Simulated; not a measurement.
# Mg3Sb2: pressure series

Consider Mg3Sb2 (space group P-3m1, No. 164; a = 4.5959 Å, c = 7.2716 Å).

Cell and atoms are relaxed at each pressure.

The values are results of DFT with PBE, PAW potentials and a 420 eV plane-wave cutoff, without spin-orbit coupling, not measurements.

Computed cases, in order: pressure −2 GPa; pressure −1 GPa; 0 GPa (base); pressure 1.8 GPa; pressure 4.2 GPa; pressure 9 GPa; pressure 18 GPa; pressure 30 GPa; pressure 45 GPa; pressure 60 GPa.

**Question.** Between which two neighbouring cases does the band gap open or close?

**Answer.** Between pressure 4.2 GPa (0.15 eV) and pressure 9 GPa (zero). The whole series: pressure −2 GPa: 0.12 eV; pressure −1 GPa: 0.14 eV; 0 GPa (base): 0.15 eV; pressure 1.8 GPa: 0.17 eV; pressure 4.2 GPa: 0.15 eV; pressure 9 GPa: zero; pressure 18 GPa: zero; pressure 30 GPa: zero; pressure 45 GPa: zero; pressure 60 GPa: zero.

With Sb present, leaving out spin-orbit coupling can change the band edges. Load acts through the strain it causes; cell and atoms are relaxed under it. Whether these cells are dynamically stable was not tested. No other phases were tried under pressure. All final runs are without spin polarisation. The zero or small gap of Mg3Sb2 can change with the level of theory.
